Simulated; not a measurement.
## TeO2 with two functionals

Base system: TeO2 (space group P2_12_12_1, No. 19; a = 4.9964 Å, b = 4.9993 Å, c = 7.6534 Å).

(Cell as relaxed with PBE.)

Levels (PAW, earlier PAW set): PBE (420 eV, scalar-relativistic without spin-orbit coupling); r2SCAN (500 eV, no spin-orbit coupling).

Each level relaxes its own structure.

```json
[
 {"quantity": "volume per atom", "PBE": "15.93 Å³", "r2SCAN": "?"},
 {"quantity": "space group", "PBE": "P2_12_12_1 (No. 19)", "r2SCAN": "?"},
 {"quantity": "band gap", "PBE": "2.90 eV", "r2SCAN": "?"},
 {"quantity": "gap character", "PBE": "indirect, Y–Γ (60 % along) → k = (0.167, 1/3, 0) in the run's primitive reciprocal basis", "r2SCAN": "?"}
]
```

Question: Predict the r2SCAN column.

Answer: 
- volume per atom, r2SCAN: 15.08 Å³
- space group, r2SCAN: P2_12_12_1 (No. 19)
- band gap, r2SCAN: 3.52 eV
- gap character, r2SCAN: indirect, k = (1/3, 0, 0) in the run's primitive reciprocal basis → k = (0.167, 0.167, 0) in the run's primitive reciprocal basis

PBE's volume per atom lies 0.85 Å³ above r2SCAN's (5.7 %); PBE's band gap lies 0.62 eV below r2SCAN's; they disagree on the gap character; the two agree on the space group. Neither level is exact; r2SCAN is the comparison here, not a measurement.

Spin-orbit coupling, missing from the scalar runs, can matter with Te. Whether these cells are dynamically stable was not tested.
